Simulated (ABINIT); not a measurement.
ABINIT is run on Ta (Fm-3m, 1 atom in the cell), and the run fails. The aim is a self-consistent single point with DFT, LDA (PW92), plane waves, norm-conserving pseudopotentials (PseudoDojo nc-sr-04 LDA standard).

Cell that was meant: a = 2.9840 Å, b = 2.9840 Å, c = 2.9840 Å, α = 60.00°, β = 60.00°, γ = 60.00°.

Part of the input:

```
shiftk 0 0 0
nstep 100
toldfe 1.0e-09
tolvrs 1.0e-08
prtwf 0
prtden 0
enunit 1
```

Log, with long lists cut:

```
 Netcdf library supports MPI-IO
-instrng: 27 lines of input have been read from file run.abi

 For atom type 1, psp file is ./Ta.upf

 inpspheads: deduce mpsang = 4, n1xccc = 2501.

=======================================================
 invars1m : enter jdtset= 0
  xred   is defined in input file
 ingeo: takes atomic coordinates from input array xred

--- !COMMENT
src_file: m_symfind.F90
src_line: 823
message: |
    The tolerance on symmetries =   1.000E-05 is bigger than 1.0e-8.
    In order to avoid spurious effects, the atomic coordinates have been
    symmetrized before storing them in the dataset internal variable.
    So, do not be surprised by the fact that your input variables (xcart, xred, ...)
    do not correspond exactly to the ones echoed by ABINIT, the latter being used to do the calculations.
    This is not a problem per se.
    Still, in order to avoid this symmetrization (e.g. for specific debugging/development), decrease tolsym to 1.0e-8 or lower,
    or (much preferred) use input primitive vectors that are accurate to better than 1.0e-8.
    This message will only be printed once, even if there are other datasets where tolsym is bigger than 1.0e-8.
...

 symlatt: the Bravais lattice is cF (face-centered cubic)
 symspgr: spgroup= 225  Fm -3 m   (=Oh^5)
 symspgr: optical characteristics = isotropic
 Slater exchange
 P. A. M. Dirac, Math. Proc. Cambridge Philos. Soc. 26, 376 (1930)
 F. Bloch, Z. Phys. 57, 545 (1929)
 Perdew & Wang
 J. P. Perdew and Y. Wang, Phys. Rev. B 45, 13244 (1992)

--- !ERROR
src_file: m_invars2.F90
src_line: 3384
mpi_rank: 0
message: |
    Only one of the tolXXX variables may be defined at once.
    Action: check values of tolvrs, toldfe, tolrff and toldff.
...

 abinit_abort: decision taken to exit. Check above messages for more info
Abort(13) on node 0 (rank 0 in comm 0): application called MPI_Abort(MPI_COMM_WORLD, 13) - process 0

--- !ERROR
src_file: m_invars2.F90
src_line: 3384
mpi_rank: 0
message: |
    Only one of the tolXXX variables may be defined at once.
    Action: check values of tolvrs, toldfe, tolrff and toldff.
...
```

Problem. From the messages shown, name the fault and mend the input.

Solution. The fault is two stopping criteria at once. The program does not take these two tolerances for the self-consistent loop together. To fix it, keep one tolerance. The program stopped before any SCF iteration.

An input that runs soundly differs in these lines (not the only fix; some lines may just follow from the change or write a value another way):
```diff
-tolvrs 1.0e-08
```

With that input, the run converged in 7 iterations: free energy E − TS -1772.86 eV; Fermi level (on the code's own zero) 12.94 eV; pressure -11.88 GPa (DFT, LDA (PW92), plane waves, norm-conserving pseudopotentials (PseudoDojo nc-sr-04 LDA standard)).

On the sound input: this is face-centred cubic Ta, not the stable body-centred cubic phase. The starting cell comes from a database of published, mostly measured structures (it also holds non-ambient and calculated ones), without a prior relaxation at this level. Spin polarisation is off. With a pressure of about -12 GPa the cell is away from its equilibrium volume at this level.
